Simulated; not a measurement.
Base system: BAs in the wurtzite structure (space group P6_3mc, No. 186; a = 3.354 Å, c = 5.554 Å; a cell from a computed database, its experimental status unchecked). Axes: x lies along a and z along c of the hexagonal cell.

It is then changed as follows: a pure shear with ε_yz = ε_zy = 0.0099, atoms relaxed at fixed cell.

Levels (PAW): PBEsol (420 eV, no spin-orbit coupling); r2SCAN (500 eV, spin-orbit coupling left out); HSE06 (420 eV, no spin-orbit coupling).

At the geometry relaxed with PBEsol, these levels gave the following band gaps, in shuffled order: (a) 1.28 eV, (b) 1.73 eV, (c) 0.99 eV.

Question: Match each gap to its level.

Answer: (a) r2SCAN; (b) HSE06; (c) PBEsol.

Single points use the geometry relaxed with PBEsol. HSE06 gaps are upper bounds (no full band path). The cells carry an imposed strain or load. Stability against distortions was not tested. This is not the structure that BAs has at room temperature and ambient pressure.
